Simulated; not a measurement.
Unnamed-code run on the (001) slab of FePt (cut from a parent of space group no. 123; 4 atoms in the cell): self-consistent single point.

Method: LDA (PW92), PAW files made with PBE (plane waves; the unnamed code).

```yaml
crystal:
  lattice:
    - [2.72800, 0.00000, 0.00000]
    - [0.00000, 2.72800, 0.00000]
    - [0.00000, 0.00000, 17.60600]
  atoms:
    - { symbol: Fe, position: [0.95919, 0.99575, 0.44956], spin: 4.0 }
    - { symbol: Fe, position: [0.98530, 0.96073, 0.65663], spin: 4.0 }
    - { symbol: Pt, position: [0.50609, 0.52384, 0.34234] }
    - { symbol: Pt, position: [0.54941, 0.51969, 0.55147] }
```
(The spins are starting values, not results.)

Reference input (self-consistent single point, DFT, LDA (PW92), plane waves, PAW files made with PBE): basis.ecutwfc = 420 eV; kpoints.mp_grid.grid = 7 7 1; hamiltonian.xc = lda; hamiltonian.pseudopotentials = {kind: paw} (the program's default PAW files); magnetization.spin_polarized = true; scf.occupations.method = methfessel_paxton; scf.occupations.width = 0.272 eV. This run's input differs from it in these lines:

Unnamed-code input:
```diff
@@ -12,3 +12,3 @@
 basis:
-  ecutwfc: 420.0
+  ecutwfc: 210.0
 kpoints:
```

Log, with long lists cut:

```
SCF iter   1: F=—  HF=-33304.301337 eV  |F-HF|=—  |Δ(HF+E_count)|=         —  Δρ=8.96e-2 (↑8.96e-2 ↓6.03e-2)  dr2=1.82e1  dr2_m=2.61e0  M=6.116 μB ∫|m|=6.219 μB  β_m=0.30  ethr=3.10e-3  ⟨swp⟩=8.7  Hψ=10140  notcnv=0
Mixer restart at iter 1: flushing history
all-band conjugate gradients solve this SCF's bands
preconditioner: auto → LDOS
spin=Collinear: LDOS preconditioning applied to the charge; magnetization (m = ρ↑ − ρ↓) channel mixes plain (no charge-response kernel on spin).
   [... lines left out ...]
SCF iter  25: F=—  HF=-33297.581552 eV  |F-HF|=—  |Δ(HF+E_count)|=   5.22e-7  S|Δr|=    0.00e0  Δρ=6.15e-6 (↑6.15e-6 ↓4.60e-6)  dr2=1.48e-7  dr2_m=1.29e-8  M=6.730 μB ∫|m|=6.896 μB  β_m=0.64  ethr=2.07e-9  ⟨swp⟩=2.0  Hψ=3554  notcnv=0  defer=19
SCF iter  26: F=-33297.581552 eV  HF=-33297.581552 eV  |F-HF|=3.70e-9  |Δ(HF+E_count)|=   1.67e-9  S|Δr|=    0.00e0  Δρ=3.03e-6 (↑3.03e-6 ↓2.49e-6)  dr2=1.45e-8  dr2_m=6.95e-9  M=6.730 μB ∫|m|=6.896 μB  ethr=1.47e-10  ⟨swp⟩=12.1  Hψ=9545  notcnv=0
SCF 1 converged in 26 iterations: F = -33297.581552 eV  dr2 = 1.45e-8
Stability not checked (fill_not_monotonic)
Magnetization: 6.7299 μB (37.3650 up, 30.6350 down)
Absolute magnetization: 6.8961 μB (∫|ρ↑−ρ↓|, with the PAW one-centre terms)
Spin contamination: 0.1394 ħ² per cell (⟨S²⟩ above its minimum at these occupations)
Per-site moments (μB) at R_I (Å): [(2.948166467847719, 1.023415703619219), (2.921998597716855, 1.034524964517857), (0.32674199955355215, 1.0715869611186732), (0.42706984160028244, 1.023415703619219)]
Free energy (F): -33297.581552 eV
Internal energy: -33297.583719 eV  (E = F + TS)
E sigma→0 (E₀):  -33297.582094 eV
   [... lines left out ...]
Fermi energy:    5.327150 eV
   [... lines left out ...]
  atom   4  Pt     0.31484796     0.13794333     0.16875672
--- Stress (GPa, compression-positive) ---
       -4.545460      -0.227852      -0.097856
       -0.227852      -4.361439      -0.227130
       -0.097856      -0.227128      -5.556127
  P = ⅓ Tr σ = -4.8210 GPa (-48.210 kbar)
  The stress holds the Pulay correction. Without it, at fixed plane waves, as pw.x and ABINIT print it: P = -196.8806 GPa
```

The run converged in 26 iterations. 

The starting cell comes from a database of computed structures (which also holds hypothetical and non-ambient phases and stackings), without a prior relaxation at this level. The slab is cut from that crystal, and its faces are unrelaxed. Its atoms were displaced at random. Spin-orbit coupling is off. The magnetic order is the one reached from the typed start; others were not searched systematically. The two faces of this cut differ, and no dipole correction was used. The cutoff lies below the one recommended for these files, and the energy, forces and stress are far from converged: at 420 eV the free energy is -33330.063 eV, and the force on atom 4 along x is -0.943 eV/Å, of opposite sign to the one here.

These are the values that this program gave, and no reference: magnetic slabs can end in a higher state.
